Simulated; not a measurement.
**Effective masses and thermopower of BeSe (F-43m)**

Data:

```
BeSe
1.0
    0.00000     2.58108     2.58108
    2.58108     0.00000     2.58108
    2.58108     2.58108     0.00000
Be Se
1 1
Cartesian
  0.00000   0.00000   0.00000
  1.29054   1.29054   1.29054
```

These are r2SCAN with spin-orbit coupling, rigid bands (plane waves, PAW) values and carry that method's errors. How the cell was made: cell and atoms relaxed with r2SCAN.

```
Item                                                                                                                                                          Result
---------------------------------------------------------------------------------------------------------------------------------------  ---------------------------
band gap                                                                                                                                                     2.98 eV
electron conductivity mass (300 K, dilute)                                                                                                                   0.36 mₑ
hole conductivity mass (300 K, dilute)                                                                                                                       0.59 mₑ
effective density of states N_c (300 K)                                                                                                                  1.9e19 cm⁻³
effective density of states N_v (300 K)                                                                                                                  2.3e19 cm⁻³
density-of-states mass, electrons                                                                                                                            0.83 mₑ
density-of-states mass, holes                                                                                                                                0.96 mₑ
Seebeck coefficient, n-type 1e19 cm⁻³, 300 K                                                                                                               -273 μV/K
best n-type power factor at 300 K for τ = 10 fs (best axis; densities from 1e16 to 1e21 cm⁻³ tried, whether or not they can be reached)  8.6 μW/(cm·K²) at 1e20 cm⁻³
Seebeck coefficient, p-type 1e19 cm⁻³, 300 K                                                                                                                295 μV/K
best p-type power factor at 300 K for τ = 10 fs (best axis; densities from 1e16 to 1e21 cm⁻³ tried, whether or not they can be reached)  7.2 μW/(cm·K²) at 1e20 cm⁻³
```

Rigid bands; masses and Seebeck coefficients take one relaxation time τ for all states and one kind of carrier; polarons and phonon drag are left out.
